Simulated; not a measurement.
Cd(GaTe2)2: transverse stress against strain

Cd(GaTe2)2 (I-4, 31.381 Å³/atom and stress up to 0.01 GPa in the relaxed cell, c along z) under a strain ε along c (axis z), the other axes held. PBEsol in a plane-wave DFT program (PAW, default set), 420 eV, 8×8×8 Γ-centred mesh, Fermi-Dirac smearing 0.05 eV; ions are relaxed, or left where forces stay under 0.02 eV/Å, within the symmetry of each cell. Stress is positive for a compressed cell.

Here s stands for strain and y for stress xx.

| strain (%) | stress xx (GPa) |
|---|---|
| -1.50 | 0.40 |
| -0.75 | 0.19 |
| 0.00 | 0.00 |
| 0.75 | -0.19 |
| 1.50 | -0.37 |
| 3.00 | ? |

Question: Fit y against s with a straight line, and predict the withheld value at s = 3.00.

Answer: Means: s 0, y 0.006. About the means, the sum of products is -1.4400 and the sum of squares of s is 5.6250; the slope is their ratio. Least squares gives y = 0.006 - 0.2560·s. Residuals (row less fit): 0.010, -0.008, -0.006, -0.004, 0.008; standard error 0.010 (degrees of freedom: 3). The slope gives the elastic constant C13 = 25.6 ± 0.4 GPa (± standard error of the fit, which holds the terms cut off). At the withheld row, y = 0.006 - 0.2560 × 3.00 = -0.762 GPa. The calculation gives -0.68 GPa, 0.082 GPa above the prediction (7.6 % of the range of y, the withheld value included). The row lies outside the fitted rows, so this is an extrapolation. From the scatter of the fitted rows alone, a prediction at this place has a standard error of 0.016 GPa, so the miss is 5.1 times that.

A polynomial of degree 2 through the 8 other runs of the series gives -0.68 there, so most of the miss is curvature that the fit leaves out. The start is a measured cell from the literature; how it stands against other phases or cation orders wasn't checked. Spin-orbit coupling is left out, which can shift these values for the heavy elements here. Rows are the converged runs of the series near zero and its far end; series whose fitted rows scatter by over a few per cent of the range, as at a crossing or softening among them, aren't shown in this form, nor equations of state whose B0' disagrees with the runs' pressures. Most that stay on the fit to the last digits aren't either.
